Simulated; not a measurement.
Structure of liquid or glassy (it is in mid-quench) Hf$_{10}$Al$_{10}$O$_{35}$ (periodic cell): The frame is taken from the quench, at a set temperature of 1485 K (mean kinetic temperature of the ramp that ends there 1593 K), run with the CHGNet potential and a short-range wall. O atoms were pushed apart under 1.9 Å during the dynamics, to hinder bonds among them. The volume is set by the preparation, not predicted. It is a model cell: composition and starting density were chosen by hand, and all elements were melted together. The stretch lasted under a few ps.

```
Al2Hf2O7
1.0
    8.74282     0.00000     0.00000
    0.00000     8.74282     0.00000
    0.00000     0.00000     8.74282
Hf Al O
10 10 35
Direct
  0.26633   0.60006   0.03878
  0.77722   0.52781   0.49772
  0.36143   0.19721   0.89115
  0.11134   0.95914   0.10063
  0.54831   0.37386   0.21996
  0.71307   0.40547   0.84401
  0.89682   0.78095   0.80866
  0.89529   0.68893   0.17122
  0.66347   0.02902   0.04716
  0.95356   0.16973   0.73575
  0.32403   0.68485   0.37595
  0.36372   0.83520   0.67054
  0.03818   0.31087   0.04936
  0.65901   0.87247   0.41542
  0.50603   0.18195   0.56273
  0.10029   0.55028   0.55256
  0.81463   0.18442   0.40631
  0.99000   0.87722   0.48966
  0.20843   0.31724   0.37962
  0.55197   0.69097   0.90068
  0.21747   0.70071   0.56586
  0.61756   0.54434   0.70253
  0.34128   0.71158   0.84663
  0.67953   0.34342   0.41274
  0.08113   0.75738   0.97074
  0.80006   0.80074   0.53085
  0.03397   0.53293   0.11316
  0.26173   0.34994   0.04994
  0.65002   0.05658   0.47121
  0.00104   0.86473   0.30332
  0.94639   0.07904   0.48924
  0.13192   0.35425   0.57645
  0.01781   0.92679   0.69854
  0.83939   0.34717   0.63057
  0.94981   0.60806   0.68860
  0.26716   0.49535   0.30547
  0.75172   0.19843   0.18736
  0.68120   0.88072   0.23159
  0.39429   0.24169   0.38636
  0.05314   0.20394   0.21882
  0.98702   0.59560   0.40031
  0.52689   0.28340   0.74287
  0.78613   0.10398   0.85251
  0.35632   0.02177   0.05497
  0.47381   0.79519   0.48752
  0.49478   0.54387   0.05431
  0.36177   0.03540   0.71468
  0.87274   0.89335   0.05714
  0.75142   0.61168   0.95070
  0.23795   0.76987   0.21493
  0.55965   0.27288   0.01103
  0.93205   0.35825   0.89323
  0.70781   0.57056   0.25478
  0.62705   0.87654   0.85652
  0.10518   0.11768   0.91585
```

Computed with PBE, scalar-relativistic without spin-orbit coupling (plane waves to 420 eV, PAW). Sampling: one k-point at (1/4, 1/4, 1/4); Fermi-Dirac width 0.1 eV; no spin polarisation.

What static pressure (without the ions' kinetic part) does the frame have on this sampling and cutoff?

0.79 GPa

Give the DFT forces beside those of the CHGNet potential, and the mean absolute difference of the components.


```tsv
atom	Fx	Fy	Fz	Fx CHGNet	Fy CHGNet	Fz CHGNet
Hf1	-3.50	-0.29	1.94	-2.99	-0.40	1.93
Hf2	0.06	3.21	1.83	0.36	2.79	1.29
Hf3	-1.15	-1.72	2.34	-1.00	-1.46	2.47
Hf4	1.01	-0.06	0.63	0.71	-0.43	0.56
Hf5	1.06	-0.07	-0.51	0.81	0.43	-0.84
Hf6	-0.08	-1.78	0.40	-0.10	-1.39	0.72
Hf7	-2.03	0.56	2.44	-1.63	0.31	2.62
Hf8	-1.85	-0.08	0.88	-1.42	0.22	1.11
Hf9	0.99	-1.16	0.65	0.81	-0.78	0.57
Hf10	1.80	-0.91	-1.17	1.90	-0.69	-1.05
Al11	-0.54	1.07	0.63	-0.79	0.84	0.73
Al12	-0.50	-0.77	0.36	-0.56	-0.81	0.21
Al13	2.16	1.30	1.37	2.19	1.21	1.12
Al14	-2.17	-0.55	2.26	-1.72	-1.05	2.12
Al15	0.16	-0.83	-0.51	0.13	-0.70	-0.52
Al16	-1.92	-1.27	2.43	-1.93	-1.34	2.06
Al17	-3.02	0.10	-3.03	-2.49	0.35	-3.07
Al18	-1.43	1.01	3.20	-1.13	0.61	2.84
Al19	-1.43	-1.33	-0.44	-1.46	-0.95	-0.46
Al20	1.40	-0.77	-0.36	1.18	-0.91	-0.41
O21	2.28	2.63	-1.01	2.35	2.54	-1.01
O22	-0.13	2.75	-1.55	-0.09	2.83	-1.28
O23	2.51	0.31	-0.90	2.62	0.31	-0.85
O24	-1.30	-0.87	0.42	-1.09	-0.71	0.68
O25	0.30	0.62	-0.69	-0.18	1.05	-0.74
O26	0.02	-1.72	0.44	0.09	-1.80	0.49
O27	1.48	-3.42	-1.04	1.28	-3.16	-1.05
O28	-0.64	0.70	-2.29	-0.48	0.62	-2.19
O29	-1.27	3.61	1.84	-1.57	3.76	2.02
O30	0.91	0.51	-3.15	0.74	0.43	-3.18
O31	1.89	0.70	1.54	1.67	0.73	1.72
O32	1.52	-0.61	-1.56	1.40	-0.65	-1.69
O33	1.37	0.23	-0.96	1.05	0.47	-0.88
O34	-0.73	-0.99	-0.33	-0.85	-1.20	-0.33
O35	1.00	-1.27	-0.57	0.54	-1.00	-0.48
O36	2.27	1.46	0.87	2.17	1.12	1.02
O37	-0.36	0.25	1.52	-0.37	0.05	1.09
O38	-1.32	-0.13	-3.06	-1.18	0.08	-3.10
O39	1.07	-0.49	0.84	1.17	-0.56	0.95
O40	1.46	-0.07	1.77	1.18	-0.16	1.75
O41	-2.05	-1.03	-0.66	-2.16	-0.94	-0.39
O42	-1.26	-1.34	-2.09	-1.10	-1.58	-2.32
O43	-0.85	0.46	0.24	-0.69	0.57	0.27
O44	0.74	1.04	-0.96	0.72	1.09	-0.99
O45	-0.61	-0.61	-0.33	-0.63	-0.45	-0.33
O46	-1.01	1.74	-0.43	-1.26	1.86	-0.29
O47	0.44	-0.19	-2.21	0.57	-0.07	-1.93
O48	0.47	2.02	-2.65	0.50	1.55	-2.53
O49	0.61	0.98	0.35	0.58	0.99	-0.09
O50	2.41	-0.36	-0.85	2.30	-0.23	-0.97
O51	-0.08	-1.11	-0.25	0.07	-1.37	-0.03
O52	0.54	-0.22	-0.20	0.29	-0.53	-0.10
O53	-0.48	-0.83	1.78	-0.16	-0.96	1.84
O54	-0.64	-1.68	0.41	-0.50	-1.62	0.41
O55	0.41	1.27	0.40	0.17	1.12	0.51
```
(forces in eV/Å)
Mean absolute difference 0.177 eV/Å against an r.m.s. DFT component of 1.42 eV/Å.
